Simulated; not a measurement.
## A computed series for CsPbBr3: response to strain

Base system: CsPbBr3 in the cubic perovskite structure (space group Pm-3m, No. 221; a = 5.872 Å). Axes: x, y, z lie along the cube axes.

Strains are applied to the cell and any free atomic positions relax; under biaxial strain the out-of-plane vector relaxes too.

Method: Kohn–Sham DFT with the PBEsol functional, run with PAW and 420 eV plane waves, no spin-orbit coupling.

| biaxial strain, plane normal [001], relaxed out of plane (%) | out-of-plane strain (%) |
|---|---|
| -3 | 0.78 |
| -2.4 | 0.62 |
| -1.8 | 0.46 |
| -1.2 | 0.30 |
| -0.6 | ? |
| 0 | 0.00 |

Problem. Fit ε⊥ = −νε + γε² (strains in %) to the rows shown and predict the withheld row.

Solution. Least squares on the printed values gives ν = 0.25 (the biaxial Poisson response) and γ = 0.005 (largest residual 0.00 %); this predicts 0.15 %, and the run gives 0.15 %, in agreement.

No phonon test of stability was made. Many cubic perovskites are stable only at high temperature; tilts and polar distortions were not tested. This is not the structure that CsPbBr3 has at room temperature and ambient pressure.
